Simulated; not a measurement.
Response to strain in AlSb

Consider AlSb in the zinc blende structure (space group F-43m, No. 216; a = 6.1570 Å). Axes: x, y, z lie along the cube axes.

Strains are applied to the cell and any free atomic positions relax; under biaxial strain the out-of-plane vector relaxes too; under stress the whole cell relaxes.

Calculations: PBEsol, no SOC.

Notes on the quantities. energy relative to the base: free energy F.

```csv
variant,gap character,energy relative to the base,smallest direct gap,space group,band gap
base,–,0 meV/atom,1.47 eV,F-43m (No. 216),1.14 eV
"biaxial strain −4.27 %, plane normal [001], relaxed out of plane","indirect, Γ → Γ–X (86 % along)",+29 meV/atom,1.61 eV,I-4m2 (No. 119),0.74 eV
"biaxial strain −2.16 %, plane normal [001], relaxed out of plane","indirect, Γ → Γ–X (92 % along)",+7.2 meV/atom,1.55 eV,I-4m2 (No. 119),0.95 eV
"biaxial strain −1.51 %, plane normal [001], relaxed out of plane","indirect, Γ → Γ–X (92 % along)",+3.5 meV/atom,1.53 eV,I-4m2 (No. 119),1.01 eV
"biaxial strain +3.38 %, plane normal [001], relaxed out of plane","indirect, Γ → Γ–M (86 % along)",+16 meV/atom,1.00 eV,I-4m2 (No. 119),0.70 eV
"biaxial strain +0.94 %, plane normal [110], relaxed out of plane","indirect, Γ → Γ–T (92 % along)",+1.7 meV/atom,1.29 eV,Imm2 (No. 44),1.07 eV
"biaxial strain +2.37 %, plane normal [110], relaxed out of plane","indirect, Γ → R",+11 meV/atom,1.00 eV,Imm2 (No. 44),0.86 eV
isotropic strain −2.18 %,–,+23 meV/atom,1.99 eV,F-43m (No. 216),1.02 eV
isotropic strain −0.68 %,–,+2.1 meV/atom,1.63 eV,F-43m (No. 216),1.11 eV
"uniaxial stress, 0.5 GPa tension along x","indirect, Γ → Γ–X (92 % along)",+0.4 meV/atom,1.43 eV,I-4m2 (No. 119),1.10 eV
```

A biaxial case was relaxed in a doubled cell and then solved in the primitive one. With Sb present, leaving out spin-orbit coupling can change the band edges. Beyond what the load breaks, stability against distortions was not tested. Labels are those of the standard path for the cell's own space group.
